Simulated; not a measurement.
SiH4 on the (0001) surface of beta Si3N4 (outer Si closed by NH2 and outer N by H; a constructed slab, bottom: 4 N + 3 Si), one in a cell of 51 Å², energies for each. Energies are against SiH4(g), without zero-point or thermal terms; each row is named by its start (#2, #3: further inequivalent places of a kind).

Host crystal: beta Si3N4, with a band gap (PBE, scalar-relativistic without spin-orbit coupling).

Calculation: PBE with D3(BJ) dispersion (plane waves to 420 eV, PAW).

Slab: 57 atoms, 9.0 Å thick at the start with caps and adatoms under the adsorbate (thin: gaps and levels are the slab's own); k 3x3x1, smearing 0.01 eV, dipole-corrected; 26 atoms held, the rest relaxed; each run with such symmetry as its start has; no spin, no spin-orbit, no U.

A negative adsorption energy means that the adsorbate is more stable on the surface than in its reference. Starts that drift may end in the same place. Heights count from the host atoms within 0.3 Å of the top one.

```json
[
 {"starting site": "top H", "E_ads (eV)": "-0.15", "height (Å)": "2.69", "nearest host atom (Å)": "H 2.87", "bonded to": "none within bonding distance", "change of the vacuum step (eV)": "-0.04", "lateral drift (Å)": "0.9"},
 {"starting site": "top H #2", "E_ads (eV)": "-0.19", "height (Å)": "2.16", "nearest host atom (Å)": "H 3.13", "bonded to": "none within bonding distance", "change of the vacuum step (eV)": "0.11", "lateral drift (Å)": "0.9"},
 {"starting site": "hollow H-H-H", "E_ads (eV)": "-0.19", "height (Å)": "2.06", "nearest host atom (Å)": "H 2.94", "bonded to": "none within bonding distance", "change of the vacuum step (eV)": "0.12", "lateral drift (Å)": "0.3"}
]
```
